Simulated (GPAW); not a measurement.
Band structure of MoTe2 (P1, 6 atoms in the cell).

```yaml
crystal:
  lattice:
    - [1.76000, -3.04841, 0.00000]
    - [1.76000, 3.04841, 0.00000]
    - [0.00000, 0.00000, 13.96000]
  atoms:
    - { symbol: Te, position: [0.33972, 0.64366, 0.87762] }
    - { symbol: Te, position: [0.68308, 0.35618, 0.38375] }
    - { symbol: Te, position: [0.67248, 0.33391, 0.12378] }
    - { symbol: Te, position: [0.31317, 0.64053, 0.62159] }
    - { symbol: Mo, position: [0.32263, 0.64889, 0.24832] }
    - { symbol: Mo, position: [0.66891, 0.37685, 0.74493] }
```

Method of the run: PBE, GPAW PAW datasets PBE (gpaw-data 1.0.1) (plane waves; GPAW 25.7.0).

Settings: mode = pw; ecut = 600 eV; xc = PBE; kpts = 5 5 1; mesh shift (steps) = 0 0 0; occupations.name = fermi-dirac; occupations.width = 0.01 eV; nbands = -6; convergence.density = 1e-05 e/electron; convergence.energy = 1e-05 eV/electron; convergence.bands = -4; symmetry.symmorphic = false; symmetry.tolerance = 0.0005; maxiter = 120.

The starting cell has typed, rounded lattice constants, without a prior relaxation at this level. Its atoms were displaced at random from the sites of space group no. 194. Spin-orbit coupling is off.

Task: Predict the gap along the standard path and the places of the band edges.

Result: The gap along the path is 0.61 eV, from a point between K and Γ to a point between K and Γ; the smallest direct gap on it is 0.99 eV.

Levels in eV from the top of the valence band on the SCF mesh, bands 23 to 30:
```csv
point,23,24,25,26,27,28,29,30
Γ,-0.74,-0.53,-0.17,0.00,2.22,2.61,2.73,3.00
M,-1.44,-1.09,-0.38,0.00,1.15,1.23,1.46,1.73
K,-1.87,-1.82,-0.32,-0.08,0.91,0.96,1.14,2.09
A,-0.73,-0.49,-0.09,-0.02,2.22,2.60,2.76,2.97
L,-1.43,-1.06,-0.35,-0.03,1.16,1.23,1.59,1.61
H,-2.03,-1.97,-0.24,-0.21,0.92,0.97,1.56,1.61
```
